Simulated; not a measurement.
# What P = 1.5 GPa does to SiC

Start from SiC (space group Pnma, No. 62; a = 5.814 Å, b = 3.125 Å, c = 5.189 Å).

Now apply this change: a hydrostatic pressure of 1.5 GPa.

Level of theory: PBEsol, scalar-relativistic without spin-orbit coupling. k-mesh 6×11×7 (Γ-centred); smearing 0.05 eV (Fermi–Dirac).

```json
[
 {"quantity": "volume per atom", "base": "11.79 Å³", "changed": "11.67 Å³", "shift": "-0.12 Å³"},
 {"quantity": "density", "base": "2.82 g/cm³", "changed": "2.85 g/cm³", "shift": "+0.03 g/cm³"},
 {"quantity": "shortest interatomic distance", "base": "1.830 Å", "changed": "1.825 Å", "shift": "-0.006 Å"},
 {"quantity": "band gap", "base": "2.49 eV", "changed": "2.54 eV", "shift": "+0.05 eV"},
 {"quantity": "gap character", "base": "indirect, Γ → U", "changed": "indirect, Γ → U", "shift": "–"},
 {"quantity": "smallest direct gap", "base": "3.01 eV", "changed": "3.06 eV", "shift": "+0.04 eV"},
 {"quantity": "width of the top valence band", "base": "2.13 eV", "changed": "2.11 eV", "shift": "-0.02 eV"},
 {"quantity": "valence-band top at Γ (three highest levels, from the VBM)", "base": "0.00, -0.17, -0.50 eV", "changed": "0.00, -0.19, -0.46 eV", "shift": "–"}
]
```

No symmetry-breaking start was tried, so stability is untested. SiC in this structure type is a model phase that may not exist. This is not the ambient-pressure structure of SiC.
